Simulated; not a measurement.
The reference is CdS in the wurtzite structure (space group P6_3mc, No. 186; a = 4.1238 Å, c = 6.7116 Å).

Perturbation: Zn takes the place of Cd on all its sites; the structure is relaxed again.

Levels (PAW, earlier PAW set): PBEsol (420 eV, scalar-relativistic without spin-orbit coupling); r2SCAN (500 eV, spin-orbit coupling left out); HSE06 (420 eV, no SOC); PBEsol+SOC (420 eV, with spin-orbit coupling).

The substituted crystal, wurtzite ZnS, in one geometry relaxed with PBEsol, under each level:

The valence-band top lists the three highest levels at Γ (Kramers pairs under SOC), from the VBM.

| level | band gap | lowest conduction level above the VBM at special points | valence-band top at Γ | electron mass | hole mass | pressure |
|---|---|---|---|---|---|---|
| PBEsol | 2.15 eV | Γ 2.15 eV; L 3.40 eV; A 3.49 eV; M 3.51 eV | 0.00, 0.00, -0.09 eV | 0.16 mₑ along c, 0.18 mₑ across (at Γ) | – | 0.00 GPa |
| r2SCAN | 2.86 eV | Γ 2.86 eV; L 3.95 eV; A 4.15 eV; M 4.02 eV | – | 0.18 mₑ along c, 0.21 mₑ across (at Γ) | – | 1.55 GPa |
| HSE06 | … | … | – | – | – | – |
| PBEsol+SOC | 2.13 eV | Γ 2.13 eV; L 3.38 eV; A 3.47 eV; M 3.48 eV | 0.00, -0.03, -0.12 eV | 0.16 mₑ along c, 0.18 mₑ across (at Γ) | 1.5 mₑ along c, 0.31 mₑ across (at Γ) | -0.02 GPa |

### Question
Give the withheld HSE06 results.

### Answer

- HSE06, band gap: 3.53 eV
- HSE06, lowest conduction level above the VBM at special points: Γ 3.53 eV; L 4.68 eV; A 4.89 eV

Single points use the geometry relaxed with PBEsol. Their cutoffs differ, which shifts pressures a little. The spin-orbit shifts are approximate. Masses are band curvatures over ±0.01 Å⁻¹ around the edge. No phonon test of stability was made.
